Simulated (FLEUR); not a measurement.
Worked example: self-consistent single point of Al2CdS4 (I-4, 7 atoms in the cell) in FLEUR.

Level of theory: FLEUR with PBEsol, all-electron FLAPW (FLEUR), scalar-relativistic valence.

The change in words: lattice scaled by 0.98. Reference geometry:
```xyz
7
Lattice="-2.7949 2.7949 5.0861 2.7949 -2.7949 5.0861 2.7949 2.7949 -5.0861" Properties=species:S:1:pos:R:3 pbc="T T T"
Al     0.0000     2.7949     2.5430
Al     0.0000     0.0000     5.0861
Cd     0.0000     0.0000     0.0000
S     -1.2306     1.3155     3.7205
S      1.3155     1.2306     6.4517
S      4.0255     1.4793    -1.3656
S      1.4793     1.5642     1.3656
```

Reference input (self-consistent single point, DFT, PBEsol, all-electron FLAPW (FLEUR), scalar-relativistic valence): Kmax = 4 1/bohr; GmaxXC = 16 1/bohr; xcFunctional = PBEs; jspins = 1; l_soc = F; mode = hist; fermiSmearingEnergy = 0.0001 Htr; mesh (inpgen div1-3) = 6 6 6; inpgen gamma flag = true; Gmax = 16 1/bohr; numbands = 0; maxIterBroyd = 15. This run's input differs from it in these lines:

```diff
@@ -3,6 +3,6 @@
 &input film=f /
--0.4338951077 0.4338951077 0.7896012102
-0.4338951077 -0.4338951077 0.7896012102
-0.4338951077 0.4338951077 -0.7896012102
-12.1723209475
+-0.4338950958 0.4338950958 0.7896012232
+0.4338950958 -0.4338950958 0.7896012232
+0.4338950958 0.4338950958 -0.7896012232
+11.9288752894
 1.0 1.0 1.0
@@ -49,5 +49,5 @@
          <bravaisMatrix>
-            <row-1>   -5.2815105084744784     5.2815105084744784     9.6112793510888093</row-1>
-            <row-2>    5.2815105084744784    -5.2815105084744784     9.6112793510888093</row-2>
-            <row-3>    5.2815105084744784     5.2815105084744784    -9.6112793510888093</row-3>
+            <row-1>   -5.1758804864804659     5.1758804864804659     9.4190545199104942</row-1>
+            <row-2>    5.1758804864804659    -5.1758804864804659     9.4190545199104942</row-2>
+            <row-3>    5.1758804864804659     5.1758804864804659    -9.4190545199104942</row-3>
          </bravaisMatrix>
```

The program printed (abridged):

```
 Iteration:     1   Distance:       8.72308912 me/bohr^3
 Iteration:     2   Distance:       7.94831522 me/bohr^3
 Iteration:     3   Distance:       4.00739650 me/bohr^3
 Iteration:     4   Distance:       2.07968050 me/bohr^3
 Iteration:     5   Distance:       1.33796664 me/bohr^3
   [... 10 lines left out ...]
 Iteration:    16   Distance:       0.00013382 me/bohr^3
 Iteration:    17   Distance:       0.00006284 me/bohr^3
 Iteration:    18   Distance:       0.00001437 me/bohr^3
 Iteration:    19   Distance:       0.00000526 me/bohr^3
 Reset of history
 Run finished successfully
 Stop message:
   Structural relaxation: new displacements generated

[file out, last iteration]
             iter=     20
[...]
          total density-effective poten   -1.2461075654E+04
          total charge density-energy d   -2.8856778602E+02
 Updated energy parameters for spin:           1
[...]
 fermi energy and band-weighting factors:

[...]
FERMIE:
          first approx. to ef    (T=0)  :   0.134926 htr   (energy of the highest occ. eigenvalue)
          number of occ. states  (T=0)  :        864
          first approx. to seigv (T=0)  : -15.151750 htr
          sum of weights of occ. states :  24.000000
          sum of semicore charge        :   0.000000 e
FERHIS:  Fermi-Energy by histogram:
          bandgap                     :   0.110323 htr
   [... lines left out ...]
          charge neutrality (T=0)     :   0.000000    (zero if the highest occ. eigenvalue is "entirely" occupied)
 Direct bandgap for spin            1 :   0.11306386611360253       Htr
 ---->    free energy=                     -7672.6374715883 htr
   [... lines left out ...]
 TOTAL FORCE FOR ATOM TYPE=  2  X=  0.000   Y=  0.000   Z=  9.419
                       FX_TOT= 0.000000 FY_TOT= 0.000000 FZ_TOT= 0.000000
 TOTAL FORCE FOR ATOM TYPE=  3  X=  0.000   Y=  0.000   Z=  0.000
                       FX_TOT= 0.000000 FY_TOT= 0.000000 FZ_TOT= 0.000000
 TOTAL FORCE FOR ATOM TYPE=  4  X=  2.897   Y= -2.740   Z= -2.529
                       FX_TOT=-0.010685 FY_TOT=-0.003031 FZ_TOT=-0.003106
```

The run converged in 19 iterations. FLEUR gives forces in its relaxation mode, with a further iteration, so its stop message speaks of a relaxation. Against the reference run the free energy rises by 15.1 meV/atom, the largest force goes from 0.198 to 0.593 eV/Å and the gap on the mesh goes from 2.707 to 3.002 eV.

The starting cell comes from a database of computed structures (which also holds hypothetical and non-ambient phases and stackings), without a prior relaxation at this level. For this run, on top of that: lattice scaled by 0.98. Values depend on the basis (sphere radii, cutoffs, local orbitals), which need not be converged.

Cost on one core of a shared machine: roughly 9 min.
